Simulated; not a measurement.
Ag2S, pressure series

The parent structure is Ag$_{2}$S in the anti-fluorite structure (space group Fm-3m, No. 225; a = 6.2363 Å; a model cell, its experimental status unchecked).

Cell and atoms are relaxed at each pressure.

Method: DFT with PBE, PAW potentials and a 420 eV plane-wave cutoff, scalar-relativistic without spin-orbit coupling, earlier PAW set.

```json
[
 {"pressure (GPa)": "-2", "volume per atom (Å³/atom)": "20.918"},
 {"pressure (GPa)": "-1", "volume per atom (Å³/atom)": "?"},
 {"pressure (GPa)": "0", "volume per atom (Å³/atom)": "20.211"},
 {"pressure (GPa)": "3", "volume per atom (Å³/atom)": "19.383"},
 {"pressure (GPa)": "7", "volume per atom (Å³/atom)": "18.529"},
 {"pressure (GPa)": "15", "volume per atom (Å³/atom)": "17.297"},
 {"pressure (GPa)": "30", "volume per atom (Å³/atom)": "15.808"},
 {"pressure (GPa)": "75", "volume per atom (Å³/atom)": "13.481"},
 {"pressure (GPa)": "100", "volume per atom (Å³/atom)": "12.712"}
]
```

Question: Fit the third-order Birch–Murnaghan form P(V) = (3B₀/2)[(V₀/V)^(7/3) − (V₀/V)^(5/3)]·[1 + (3/4)(B₀′ − 4)((V₀/V)^(2/3) − 1)] (squares taken in P) to the rows shown and predict the withheld row.

Answer: Least squares on the printed values gives V₀ = 20.209 Å³/atom, B₀ = 64.6 GPa, B₀′ = 5.2; this predicts 20.538 Å³/atom, and the run gives 20.548 Å³/atom, 0.010 higher.

Load acts through the strain it causes; cell and atoms are relaxed under it. No phonon test of stability was made. Competing high-pressure phases were not computed. The final runs are not spin-polarised. This is not the structure that Ag2S has at room temperature and ambient pressure.
